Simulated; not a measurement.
We look at the formation energy of ZnMo2C (P6₃/mmc) from the elements. Reaction: C (graphite) + Zn (hcp) + 2 Mo (bcc) → ZnMo2C (P6₃/mmc). Negative: the products are lower in energy. The value is per atom of the solid.

ZnMo2C (P6₃/mmc), 8 atoms in the cell; this is a structure built by hand that this text hasn't matched to a measured one; spin state with PBE: run without spin, k-point mesh 18×18×4 on the run's own vectors.
```xyz
8
Lattice="2.9974 0.0000 0.0000 -1.4987 2.5958 0.0000 0.0000 0.0000 13.3237" Properties=species:S:1:pos:R:3 pbc="T T T"
Zn     1.4987     0.8653     3.3309
Zn     0.0000     1.7306     9.9928
Mo     1.4987     0.8653    12.1438
Mo     0.0000     1.7306     1.1799
Mo     0.0000     1.7306     5.4820
Mo     1.4987     0.8653     7.8418
C      0.0000     0.0000     0.0000
C      0.0000     0.0000     6.6619
```

C (graphite, P6₃/mmc), 4 atoms in the cell, k-point mesh 18×18×6 on the run's own vectors. Conventional cell: a = 2.465 Å, b = 2.465 Å, c = 6.742 Å, α = 90.00°, β = 90.00°, γ = 120.00°.

Zn (hcp, P6₃/mmc), 2 atoms in the cell, k-point mesh 30×30×12 on the run's own vectors. Conventional cell: a = b = 2.618 Å, c = 4.803 Å, α = β = 90.00°, γ = 120.00°.

Mo (bcc, Im-3m), 1 atom in the cell; spin state with PBE: run without spin, k-point mesh 26×26×26 on the run's own vectors. Conventional cell: a = b = c = 3.131 Å, α = β = γ = 90.00°.

Plane-wave PAW calculations with the program, its default PAW set, cutoff 420 eV, 500 eV for r2SCAN. The structures are at rest with PBE+D3(BJ); other levels are single points on them. Neutral cells; Fermi-Dirac smearing of at most 0.10 eV in the solids, energies taken to zero width. The lattices are those relaxed with PBE+D3(BJ), so at other levels the solids can be strained, which adds to the spread. A dispersion term (D3(BJ), or D4 for r2SCAN) was computed beside these levels and is taken off wherever the name lacks it. Nuclei at rest; no vibrational terms. The structures are the rest points that the relaxations reached, not proven lowest.

Q: Estimate the value that PBE+D3(BJ) returns for this input.

A: -0.02 eV/atom, for C (graphite) + Zn (hcp) + 2 Mo (bcc) → ZnMo2C (P6₃/mmc).

Q: How does the value move with the functional?

A: 
```tsv
Functional	value (eV/atom)	less PBE+D3(BJ)
r2SCAN	-0.01	0.01
r2SCAN+D4	-0.02	0.00
```

The levels shown span only 0.01 eV/atom, too little to tell them apart.
